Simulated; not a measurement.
# SrTe: stress against strain

SrTe (rock salt, Fm-3m, 36.046 Å³/atom at rest) under an equal strain ε in the (001) plane with the normal axis free, as in a coherent film. PBEsol in a plane-wave DFT program (PAW, default set), 420 eV, 9×9×9 Γ-centred mesh, Fermi-Dirac smearing 0.05 eV; ions are relaxed within the symmetry of each cell. Stress is positive for a compressed cell.

Here s stands for strain and y for stress xx.

| strain (%) | stress xx (GPa) |
|---|---|
| -1.50 | 1.56 |
| -1.00 | 1.01 |
| -0.50 | 0.49 |
| 0.00 | 0.00 |
| 0.50 | -0.45 |
| 1.00 | -0.88 |
| 1.50 | -1.28 |
| 3.00 | ? |

Task: Fit y against s with a straight line, and predict the withheld value at s = 3.00.

Result: Means: s 0, y 0.064. About the means, the sum of products is -6.6200 and the sum of squares of s is 7.0000; the slope is their ratio. Least squares gives y = 0.064 - 0.9457·s. Residuals (row less fit): 0.077, 0.000, -0.047, -0.064, -0.041, 0.002, 0.075; standard error 0.063 (degrees of freedom: 5). The slope gives the biaxial elastic modulus of this plane = 95 ± 2 GPa. At the withheld row, y = 0.064 - 0.9457 × 3.0 = -2.773 GPa. The calculation gives -2.31 GPa, 0.463 GPa above the prediction (12.0 % of the range of y in the table). The row lies outside the fitted rows, so this is an extrapolation. From the scatter of the fitted rows alone, a prediction at this place has a standard error of 0.097 GPa, so the miss is 4.8 times that.

One order more, fitted to all 13 runs of the series, follows each within 0.02, so the miss is the next term of a smooth law. Rows are the converged runs of the series near zero and its far end; series whose fitted rows scatter by over a few per cent of the range, as at a crossing or softening among them, aren't shown in this form. Most that stay on the fit to the last digits aren't either.
